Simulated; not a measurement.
Adsorption energy and surface dipole of O on the 1x1 (111) surface of fcc Pt, one in a 2x1 cell, started at the site 'bridge Pt-Pt (span 2.8 Å)', worked from the runs' numbers; total energies count from the potentials' own zero.

Computed with PBE (plane waves to 420 eV, PAW).

Slab: 9 atoms, 6.9 Å thick at the start under the adsorbate (thin: gaps and levels are the slab's own); k 6x12x1, smearing 0.1 eV, dipole-corrected; 4 atoms held, the rest relaxed; held to the start's symmetry, so lower structures may exist; no spin, no spin-orbit, no U, no dispersion correction. At the end it is bonded to 3 Pt. In PBE it is, or lies within 0.03 eV of, the lowest of the starts that converged.

| quantity | value |
|---|---|
| slab with the adsorbate | -100747.447 eV |
| clean slab, same cell and mesh | -100181.659 eV |
| reference, ½ O2(g) | -564.968 eV |
| area of the cell | 13.65 Å² |
| change of the step from the bottom to the top vacuum level | 0.209 eV |

Question: What is the adsorption energy against this reference?

Answer: E(slab + adsorbate) − E(slab) − E(reference) = -0.82 eV, so in this state the adsorbate is more stable than in the reference, at a coverage of 7.33 a nm².

Question: What dipole does adsorption add to the slab along the outward normal (Helmholtz relation, ε₀ = 0.005526 e/(V·Å))?

Answer: p = −ε₀·A·ΔV = -0.016 e·Å = -0.08 D; its negative end points to the vacuum, which raises the vacuum level.
